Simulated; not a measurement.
# KNbO3 under a change: tensor shear ε_yz = −1.62 %

Take KNbO3 in the cubic perovskite structure (space group Pm-3m, No. 221; a = 3.987 Å) as the base. Axes: x, y, z lie along the cube axes.

Now apply this change: a pure shear with ε_yz = ε_zy = -0.0162; the atoms relax in the strained cell.

Level of theory: plane-wave PAW DFT at the PBEsol level (unnamed code 420 eV), no spin-orbit coupling, earlier PAW set. Γ-centred 8×8×8 mesh, Fermi–Dirac width 0.05 eV.

```csv
quantity,base,changed,shift
volume per atom,12.67 Å³,12.67 Å³,0.00 Å³
shortest interatomic distance,1.993 Å,1.993 Å,0.000 Å
energy relative to the base (free energy F),0 meV/atom,+3.9 meV/atom,+3.9 meV/atom
"pressure (mean of the normal stresses, compression positive)",0.00 GPa,0.04 GPa,+0.04 GPa
band gap,1.53 eV,1.48 eV,-0.05 eV
gap character,–,"indirect, T → Γ",–
smallest direct gap,2.18 eV,2.07 eV,-0.11 eV
"stress (xx, yy, zz, yz, xz, xy; compression positive)",–,"(0.03, 0.04, 0.04, 3.06, 0.00, 0.00) GPa",–
```

Final structure:

```yaml
crystal:
  lattice:
    - [3.98670, 0.00000, 0.00000]
    - [0.00000, 3.98670, -0.06458]
    - [0.00000, -0.06458, 3.98670]
  atoms:
    - { symbol: K, position: [0.00000, 0.00000, 0.00000] }
    - { symbol: Nb, position: [0.50000, 0.50000, 0.50000] }
    - { symbol: O, position: [0.00000, 0.50000, 0.50000] }
    - { symbol: O, position: [0.50000, 0.50000, 0.00000] }
    - { symbol: O, position: [0.50000, 0.00000, 0.50000] }
```

Stability against distortions was not tested. Many cubic perovskites are stable only at high temperature; tilts and polar distortions were not tested. This is not the structure that KNbO3 has at room temperature and ambient pressure. k-point labels follow each cell's own Brillouin zone.
